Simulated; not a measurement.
**KNbO3: O → C**

Base system: KNbO₃ in the cubic perovskite structure (space group Pm-3m, No. 221; a = 3.986 Å).

Modification: C takes the place of O on all its sites; the structure is relaxed again.

All numbers come from PBEsol, no SOC. k-mesh 11×11×11 (Γ-centred); smearing 0.05 eV (Fermi–Dirac), for the changed cell.

```csv
quantity,base,changed,shift
volume per atom,12.67 Å³,15.34 Å³,+2.67 Å³
density,4.72 g/cm³,3.64 g/cm³,-1.08 g/cm³
lattice parameter a,3.986 Å,4.248 Å,+0.262 Å
space group,Pm-3m (No. 221),Pm-3m (No. 221),–
shortest interatomic distance,1.993 Å,2.124 Å,+0.131 Å
band gap,1.53 eV,zero,–
```

Final structure:

```xyz
5
Lattice="4.2484 0.0000 0.0000 0.0000 4.2484 0.0000 0.0000 0.0000 4.2484" Properties=species:S:1:pos:R:3 pbc="T T T"
K      0.0000     0.0000     0.0000
Nb     2.1242     2.1242     2.1242
C      0.0000     2.1242     2.1242
C      2.1242     2.1242     0.0000
C      2.1242     0.0000     2.1242
```

Cost of the whole job for the changed cell (relaxation, final SCF and bands): about 60 core-seconds (a rough figure).

No phonon test of stability was made. As relaxed here, KNbC3 is a hypothetical phase, not in the database extracts checked. The final runs are not spin-polarised. Many cubic perovskites are stable only at high temperature; tilts and polar distortions were not tested. KNbC3 has a high density of states at the Fermi level and may be magnetic at this level. This is not the structure that KNbO3 has at room temperature and ambient pressure.
